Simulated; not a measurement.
Worked example: self-consistent single point of LiBr (Fm-3m, 2 atoms in the cell) in the unnamed code.

Method: LDA (PW92) with spin-orbit coupling, PAW files made with PBE (plane waves; the unnamed code).

```
CELL_PARAMETERS angstrom
      0.00000     2.72269     2.72269
      2.72269     0.00000     2.72269
      2.72269     2.72269     0.00000
ATOMIC_POSITIONS crystal
  Li 0.00000 0.00000 0.00000
  Br 0.50000 0.50000 0.50000
```

Reference input (self-consistent single point, DFT, LDA (PW92), plane waves, PAW files made with PBE): kpoints.mp_grid.grid = 10 10 10; hamiltonian.xc = lda; hamiltonian.pseudopotentials = {kind: paw} (the program's default PAW files); scf.occupations.method = fermi_dirac; scf.occupations.width = 0.01 eV. This run's input differs from it in these lines:

Unnamed-code input:
```diff
@@ -12,3 +12,6 @@
   xc: lda
-  pseudopotentials: { paw: { folder: ./paw }, kind: paw }
+  pseudopotentials: { paw: { folder: ./paw }, kind: paw_fr }
+magnetization:
+  noncollinear: true
+  spin_orbit: true
 scf:
```

Output, abridged:

```
SCF iter   1: F=—  HF=-2899.046159 eV  |F-HF|=—  |Δ(HF+E_count)|=         —  Δρ=2.22e-2  dr2=1.59e-1  dr2_m=0.00e0 (ungated)  ethr=3.10e-3  |M|=0.00e0 ∫|m|=0.00e0 μB  |m|>n=0.0e0 m-floor=0.0e0 τ_xc=0.0e0  β_m=0.30  ⟨swp⟩=4.7  Hψ=2220  notcnv=0
all-band conjugate gradients solve this SCF's bands
preconditioner: auto → none
   [... lines left out ...]
SCF iter   5: F=—  HF=-2899.012500 eV  |F-HF|=—  |Δ(HF+E_count)|=   1.24e-5  Δρ=1.30e-5  dr2=5.56e-8  dr2_m=0.00e0 (ungated)  ethr=1.00e-9  |M|=0.00e0 ∫|m|=0.00e0 μB  |m|>n=0.0e0 m-floor=0.0e0 τ_xc=0.0e0  β_m=0.80  ⟨swp⟩=8.5  Hψ=2306  notcnv=0
SCF iter   6: F=-2899.012500 eV  HF=-2899.012500 eV  |F-HF|=7.54e-10  |Δ(HF+E_count)|=   1.47e-8  Δρ=1.78e-6  dr2=1.40e-9  dr2_m=0.00e0 (ungated)  ethr=5.56e-10  |M|=0.00e0 ∫|m|=0.00e0 μB  |m|>n=0.0e0 m-floor=0.0e0 τ_xc=0.0e0  ⟨swp⟩=2.0  Hψ=1303  notcnv=0
SCF 1 converged in 6 iterations: F = -2899.012500 eV  dr2 = 1.40e-9
Magnetization: |M| = 0.0000 μB,  M = (+0.0000, +0.0000, +0.0000) μB
Absolute magnetization: 0.0000 μB (∫|m|)
  site 0: m = (+0.0000, +0.0000, +0.0000) μB, |m| = 0.0000 μB  (R = 1.12 Å)
  site 1: m = (+0.0000, +0.0000, +0.0000) μB, |m| = 0.0000 μB  (R = 1.12 Å)
Free energy (F): -2899.012500 eV
Internal energy: -2899.012500 eV  (E = F + TS)
E sigma→0 (E₀):  -2899.012500 eV
Fermi energy:    4.555821 eV
--- Forces (eV/Å), atoms counted from 1 ---
  atom   1  Li     0.00000000    -0.00000000     0.00000000
  atom   2  Br    -0.00000000     0.00000000     0.00000000
--- Stress (GPa, compression-positive) ---
       -2.116376       0.000000      -0.000000
        0.000000      -2.116376      -0.000000
       -0.000000      -0.000000      -2.116376
  P = ⅓ Tr σ = -2.1164 GPa (-21.164 kbar)
  The stress holds the Pulay correction. Without it, at fixed plane waves, as pw.x and ABINIT print it: P = -2.1333 GPa
```

The run converged in 6 iterations. Against the reference run the pressure hardly changes (-2.13 to -2.12 GPa) and the gap on the mesh goes from 4.773 to 4.598 eV.

The starting cell comes from a database of computed structures (which also holds hypothetical and non-ambient phases and stackings), without a prior relaxation at this level. The unnamed code's pressure includes its estimate of the finite-basis (Pulay) stress.
